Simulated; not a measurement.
The parent structure is Ti in the hcp (Mg type) structure (space group P6_3/mmc, No. 194; relaxed with 0.1 eV smearing).

```
Ti
1.0
    2.93978     0.00000     0.00000
   -1.46989     2.54592     0.00000
    0.00000     0.00000     4.65400
Ti
2
Direct
  0.66667   0.33333   0.75000
  0.33333   0.66667   0.25000
```

Cartesian axes are those of the cell as printed.

Computed with DFT with PBE, PAW potentials and a 420 eV plane-wave cutoff, spin-orbit coupling left out.

Strains are applied to the cell and any free atomic positions relax.

One change was made to it. Results:

The shortest interatomic distance falls by 0.027 Å (2.880 Å → 2.853 Å); the energy increases by 1.1 meV/atom; the pressure (mean of the normal stresses, compression positive) stays 0.0 GPa.

Problem. Which of these changes matches the shifts?
A) tensor shear ε_xz = +0.57 %
B) tensor shear ε_xz = +1.71 %
C) tensor shear ε_xz = +2.00 %
D) tensor shear ε_xz = +0.29 %
E) tensor shear ε_xz = +1.14 %

Solution. E, tensor shear ε_xz = +1.14 %. For comparison, the shortest interatomic distance in the other runs: tensor shear ε_xz = +2.00 % gives 2.833 Å; tensor shear ε_xz = +0.29 % gives 2.873 Å; tensor shear ε_xz = +1.71 % gives 2.840 Å; tensor shear ε_xz = +0.57 % gives 2.867 Å.

Stability against distortions was not tested. All final runs are without spin polarisation.
